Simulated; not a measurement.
```yaml
crystal:
  lattice:
    - [-0.05577, 3.24204, 3.24204]
    - [3.24204, -0.05577, 3.24204]
    - [3.24204, 3.24204, -0.05577]
  atoms:
    - { symbol: Cd, position: [0.99822, 0.99822, 0.99822] }
    - { symbol: Te, position: [0.25178, 0.25178, 0.25178] }
```

All values below come from r2SCAN with spin-orbit coupling, rigid bands (plane waves, PAW). Condition of this run: uniaxial stress along [111] of 1 GPa (compression positive) (the target of the relaxation). Cell: cell and atoms relaxed with r2SCAN, then loaded as said.

**Question.** Predict the electron conductivity mass (n e² τ/σ) at 300 K for transport along a cubic axis.

**Answer.** 0.096 mₑ.

**Question.** What conductivity effective mass do dilute holes have along a cubic axis at 300 K, and is it the same in all directions?

**Answer.** 0.42 mₑ along each cubic axis. It is not the same in all directions: under this stress the holes are much lighter along [111] than across it.

**Question.** And the band gap?

**Answer.** 0.88 eV at this level; semilocal functionals usually fall short of the measured gap.

Rigid bands, one relaxation time for all states, no polarons.
